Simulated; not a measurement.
The parent structure is PtS2 in the CdI2 type structure (space group P-3m1, No. 164; a = 3.584 Å, c = 4.656 Å; layered, stacked along the Cartesian z axis).

Level of theory: PBE-D3(BJ)/PAW, without spin-orbit coupling.

Base values:

| Property | Result |
|---|---|
| c/a ratio | 1.299 |
| Lattice parameter a | 3.584 Å |

It is then changed as follows: a hydrostatic pressure of 3 GPa.

### Question
Estimate the effect on the c/a ratio and lattice parameter a.

### Answer
The c/a ratio drops by 0.055 (1.299 → 1.244); the lattice parameter a shrinks by 0.0124 Å, from 3.584 Å to 3.571 Å.

Load acts through the strain it causes; cell and atoms are relaxed under it. Whether these cells are dynamically stable was not tested. All final runs are without spin polarisation.
